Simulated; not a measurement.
Here is the system:

```
CELL_PARAMETERS angstrom
      0.00000     2.56446     2.56446
      2.59882     0.00000     2.56446
      2.59882     2.56446     0.00000
ATOMIC_POSITIONS crystal
  Se 0.75000 0.75000 0.75000
  Be 0.00000 0.00000 0.00000
```

No spin polarisation.

A single point on BeSe with a change (uniaxial strain ε_xx = +1.34 %), its geometry relaxed with PBEsol.

Computed with an electronic-structure code, r2SCAN, PAW, cutoff 500 eV, spin-orbit coupling left out. Settings: 11×11×11 k-points, 0.05 eV Fermi–Dirac smearing.

**Question.** Predict the band gap, pressure, gap character and smallest direct gap.

**Answer.** Band gap: 3.06 eV
Pressure: 4.8 kbar
Gap character: indirect, Γ → X
Smallest direct gap: 5.06 eV

Single points use the geometry relaxed with PBEsol. No phonon test of stability was made. The cell was made from BeSe in the zinc blende structure (space group F-43m, No. 216) by this change: uniaxial strain ε_xx = +1.34 %.
